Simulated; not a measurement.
## KZnF3: response to strain

Start from KZnF3 in the cubic perovskite structure (space group Pm-3m, No. 221).

```
CELL_PARAMETERS angstrom
      4.12746     0.00000     0.00000
      0.00000     4.12746     0.00000
      0.00000     0.00000     4.12746
ATOMIC_POSITIONS crystal
  K  0.00000 0.00000 0.00000
  Zn 0.50000 0.50000 0.50000
  F  0.50000 0.00000 0.50000
  F  0.00000 0.50000 0.50000
  F  0.50000 0.50000 0.00000
```

Cartesian axes are those of the cell as printed.

Strains are applied to the cell and any free atomic positions relax; under biaxial strain the out-of-plane vector relaxes too.

The values are results of PBE (PAW; 420 eV plane waves; scalar-relativistic without spin-orbit coupling), not measurements.

Notes on the quantities. energy relative to the base: free energy F.

```json
[
 {"change": "base", "energy relative to the base": "0 meV/atom", "shortest interatomic distance": "206.4 pm", "band gap": "3.71 eV"},
 {"change": "biaxial strain −2.50 %, plane normal [111], relaxed out of plane", "energy relative to the base": "+6.8 meV/atom", "shortest interatomic distance": "204.6 pm", "band gap": "3.78 eV"},
 {"change": "biaxial strain −2.00 %, plane normal [111], relaxed out of plane", "energy relative to the base": "+4.3 meV/atom", "shortest interatomic distance": "204.9 pm", "band gap": "3.77 eV"},
 {"change": "biaxial strain −1.50 %, plane normal [111], relaxed out of plane", "energy relative to the base": "+2.4 meV/atom", "shortest interatomic distance": "205.2 pm", "band gap": "3.75 eV"},
 {"change": "biaxial strain −1.00 %, plane normal [111], relaxed out of plane", "energy relative to the base": "+1.1 meV/atom", "shortest interatomic distance": "205.6 pm", "band gap": "3.74 eV"},
 {"change": "biaxial strain −0.50 %, plane normal [111], relaxed out of plane", "energy relative to the base": "+0.3 meV/atom", "shortest interatomic distance": "206.0 pm", "band gap": "3.73 eV"}
]
```

Whether these cells are dynamically stable was not tested. Many cubic perovskites are stable only at high temperature; tilts and polar distortions were not tested.
